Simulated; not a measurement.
# Point defect B_Si in alpha quartz

Level of theory: PBE, PAW (plane waves to 420 eV). Cell: 243 sites, 3×3×3 repeats of a cell of 9 atoms; final energies on a Γ-point mesh. Site at the start: the Si site. Finite-size correction: monopole term and site-potential alignment. Dielectric constants: PBE linear response of the host. Host gap at this level: 5.68 eV. Finite-size and sampling errors can reach tenths of an eV here. The semilocal functional narrows the gap, so deep levels can fall outside it. Spin–orbit coupling is left out. Each state is the lowest found from its start.

Formation energies E_f are given with the Fermi level at the valence-band maximum. Chemical conditions: O-rich (Δμ(Si) = -8.33 eV, Δμ(B) = -5.92 eV, bounded by B2O3 (P3_121); only phases computed here count, gases as isolated molecules at 0 K). Reference phases: B: alpha boron, Si: silicon.

Charges with a result: +1, 0, −1. Others weren't obtained, and one of them could lie lower, also by skipping a charge.

```
charge         moment (μB)  point group  largest move off a lattice site (Å)  image correction with alignment (eV)  E_f, O-rich (eV)  above the lowest spin state (eV)
------  ------------------  -----------  -----------------------------------  ------------------------------------  ----------------  --------------------------------
+1†                    1.9            –                                 0.30                                  0.19                 –                              0.00
+1†     not spin-polarised            –                                 0.25                                  0.16                 –                              0.11
0                      1.0           C2                                 0.20                                  0.00              1.82                              0.00
−1      not spin-polarised           C2                                 0.18                                  0.32              2.84                              0.00
```

† Not settled in this cell, so no level is given: charge +1: level within 0.1 eV of a band edge or past it.

Point groups are those of the whole cell at tolerances of 0.03 and 0.1 Å ("near" where only the looser one holds); none is given for unsettled states.

Transition levels above the valence-band maximum: ε(0/−1) = 1.02 eV. On the lower envelope of the bound states, inside the gap: (0/−1) at 1.02 eV.

Flagged in the runs: a host whose relaxation on this sampling wasn't shown to rest, a strain field that reaches the edge of the cell, zone-centre sampling.

All states together cost around 2.8 core-hours (rough).
